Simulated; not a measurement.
Functionals compared on the (100) surface of rock-salt ZrC in its 1x1 cell (cut with top plane C + Zr, bottom plane C + Zr), outermost plane spacing 2.35 Å in the ideal cut, in the program (plane waves, PAW). The structure was relaxed with PBE; the other rows are single points on it, each with its references at the same level. Cutoff 420 eV (500 eV for r2SCAN).

Model: 12-atom slab, C6Zr6, 11.8 Å thick at the start, 11x11x1 mesh, Fermi-Dirac 0.1 eV, dipole correction, all atoms relaxed; start symmetry kept, larger cells not searched; no spin, no spin-orbit, no U. These notes are the PBE run's.

```tsv
functional	surface energy (J/m²)	work function of the top face (eV)	rough cost of the single point
PBE	1.59	4.04	–
LDA	1.96	4.38	very roughly 21 core-seconds
PBEsol	___	___	around 20 core-seconds (rough)
RPBE	1.40	3.88	very roughly 23 core-seconds
r2SCAN	1.71	4.08	around 40 core-seconds (rough)
```

Question: Some entries are withheld; supply them.

Answer: 
- PBEsol, surface energy (J/m²): 1.82
- PBEsol, work function of the top face (eV): 4.14

The program is a code for electronic structure.
